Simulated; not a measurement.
GaP (I-4m2), the program with PBEsol with spin-orbit coupling, rigid bands: Condition of this run: uniaxial stress zz = -2 GPa (compression positive) (the target of the relaxation). band gap 1.32 eV, N_c = 2.62e19 cm⁻³ and N_v = 1.06e19 cm⁻³ at 300 K, conductivity masses along x (a = (0.00, 2.70, 2.77) Å; b = (2.70, 0.00, 2.77) Å; c = (2.70, 2.70, 0.00) Å) of 0.413 mₑ (electrons) and 0.372 mₑ (holes). Take k_BT = 0.02585 eV.

**Question.** What thermal injection velocity √(2k_BT/πm) limits a ballistic channel along the direction named?

**Answer.** 8.37e6 cm/s for electrons and 8.82e6 cm/s for holes, a ratio of √(m_h/m_e) = 0.949, for dilute carriers.

**Question.** Find the intrinsic carrier density and the intrinsic Fermi level.

**Answer.** n_i = √(N_c N_v) exp(−E_g/2k_BT) = 1.67e19 × exp(−25.53) = 1.4e8 cm⁻³. The level lies (k_BT/2) ln(N_v/N_c) = -12 meV from mid-gap (positive towards the conduction band). Each 0.1 eV added to the gap lowers n_i by a factor of 6.9.

**Question.** What built-in voltage has an abrupt junction with N_A = 1e17 and N_D = 1e18 cm⁻³, all dopants ionised?

**Answer.** V_bi = E_g/e − (k_BT/e) ln(N_c N_v/(N_A N_D)) = 1.32 − 0.02585 × 7.93 = 1.12 V. It follows the computed gap one for one.

Rigid, parabolic bands with the computed gap; masses take one relaxation time for all states.
